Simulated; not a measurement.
Cost and result by functional for the ionisation potential of the (111) surface of cubic ZrO2 (a high-symmetry phase, unstable at 0 K and held by its symmetry) in its 1x1 cell (cut with top plane Zr, bottom plane Zr), relaxed from an ideal cut (the real face may reconstruct), outermost plane spacing 0.74 Å in the ideal cut (one of several cuts of this face), with 1 Zr a cell over the bulk's ratio, in the program (plane waves, PAW). Single points on the PBE structure, on one kind of machine; costs are rough ratios of the slab run's core time (references not counted) to the cheapest single point. r2SCAN's cost holds its higher cutoff (500 against 420 eV). Differences are taken against r2SCAN for comparison alone: no measured value is at hand, so the table doesn't rank accuracy.

Slab: 13 atoms, O8Zr5, 11.8 Å thick at the start; k 8x8x1, smearing 0.025 eV, dipole-corrected; all atoms relaxed; start symmetry kept, larger cells not searched; no spin (no spin-polarised run to compare, though such a face may carry moments), no spin-orbit, no U. The slab shows no gap over 0.04 eV on its mesh, so the ionisation potential here is the depth of bulk cubic ZrO2's valence band edge below the vacuum level, lined up through the potential inside the slab, and not the slab's work function. These notes are the PBE run's.

```
functional                     relative cost  ionisation potential (eV)  less r2SCAN (eV)
-----------------------------  -------------  -------------------------  ----------------
LDA                                        1                       8.15             -0.58
PBEsol                                     1                       8.08             -0.64
RPBE                                       1                       8.04             -0.68
r2SCAN                                     2                       8.72              0.00
PBE (the relaxed run's value)              –                       8.09             -0.63
```

The values span 0.68 eV, while the single points' costs differ by a factor of roughly 2. Differences are of unrounded values.

The program is a quantum-chemistry and plane-wave code.
